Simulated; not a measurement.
Sb_Ca in rock-salt CaO: one set of geometries, relaxed with PBE, evaluated (PAW, plane waves to 420 eV, 500 eV under r2SCAN) with PBE, r2SCAN.

Cell and caveats: 64-site cell; 2×2×2 shifted k-points; start: the Ca site; charge −1 started from zero moment, so a triplet isn't ruled out; no spin–orbit coupling; finite-size errors of tenths of an eV; flagged in the runs: a strain field that reaches the edge of the cell.

| quantity | PBE | r2SCAN |
|---|---|---|
| host gap (eV) | 3.66 | (withheld) |
| ε(+1/0) above the VBM (eV) | not bound | (withheld) |
| ε(0/−1) above the VBM (eV) | not bound | (withheld) |
| carrier at charge 0 | electron in a host band | (withheld) |

Q: Given the lower rungs, what does r2SCAN give?

A: 
- host gap (eV), r2SCAN: 4.20
- ε(+1/0) above the VBM (eV), r2SCAN: 3.85
- ε(0/−1) above the VBM (eV), r2SCAN: 3.57
- carrier at charge 0, r2SCAN: bound

"Not bound" means that the carrier was assigned to host band states in this cell; a shallow level, bound over tens of ångströms, can't be resolved here. The assignment is doubtful for PBE: its relaxed Sb sits further off the Ca site at charge 0 than at +1, and further still at −1, which suggests that the added electrons are at least partly held at Sb.

On the same PBE geometries, r2SCAN binds the neutral defect's electron, while PBE's run is assigned to a host band. Under r2SCAN ε(+1/0) lies above ε(0/−1), so in these runs charge 0 is never the most stable of the three charges, and the defect goes straight from +1 to −1 as the Fermi level rises. The two levels lie no further apart than the finite-size errors, and the atoms weren't relaxed under r2SCAN, so this order isn't settled.

The program is a code for electronic structure.
